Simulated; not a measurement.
Take CaO in the rock salt structure (space group Fm-3m, No. 225; a = 4.831 Å) as the base. Axes: x, y, z lie along the cube axes.

Now apply this change: a free-standing slab of 6 layers (12 atoms, 2 a layer) is cut normal to the z axis, with 15 Å of vacuum and the in-plane cell held at bulk.

Method: plane-wave PAW DFT at the PBE level (unnamed code 420 eV), no SOC.

Give the band edges at the high-symmetry points of the new zone, measured from its valence-band maximum.


| point | valence edge (eV) | conduction edge (eV) |
|---|---|---|
| Γ | 0.00 | 2.96 |
| X | -0.76 | 5.34 |
| M | -0.29 | 3.78 |

The gap is 2.96 eV, direct at Γ.

Stability against distortions was not tested. k-point labels follow each cell's own Brillouin zone.
